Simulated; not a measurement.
TeO2 (P2₁2₁2₁, No. 19), treated with PBEsol-D3(BJ) (plane waves, PAW).

Numerical settings: plane-wave cutoff 520 eV, 8×8×4 k mesh (along the axes of the cell as run), Fermi–Dirac smearing 0.01 eV, scalar-relativistic PAW data made under PBE.

Cell (relaxed at this level):

```
O2Te
1.0
    4.12914     0.00000     0.00000
    0.00000     4.88896     0.00000
    0.00000     0.00000     8.33577
Te O
4 8
Cartesian
  0.69636   4.79365   0.83646
  2.76093   2.53979   7.49931
  3.43279   2.34917   3.33142
  1.36822   0.09531   5.00435
  0.84072   3.82103   2.42310
  2.90529   3.51242   5.91267
  3.28842   1.37655   1.74479
  1.22385   1.06794   6.59099
  3.00968   4.18765   0.35458
  0.94511   3.14580   7.98119
  1.11946   1.74316   3.81330
  3.18403   0.70132   4.52247
```

Predict the bulk modulus, band gap, smallest direct gap on the k points sampled and direct gap at Γ.


bulk modulus: 26.1 GPa
band gap: 2.90 eV
smallest direct gap on the k points sampled: 2.96 eV
direct gap at Γ: 4.13 eV

Note: the volume lies 7 % below that of the published cell; the bulk modulus comes from volumes at which shape and atoms were relaxed.

Spin–orbit coupling is not included.

Static lattice: no zero-point or thermal effects.

The program is a quantum-chemistry and plane-wave code.
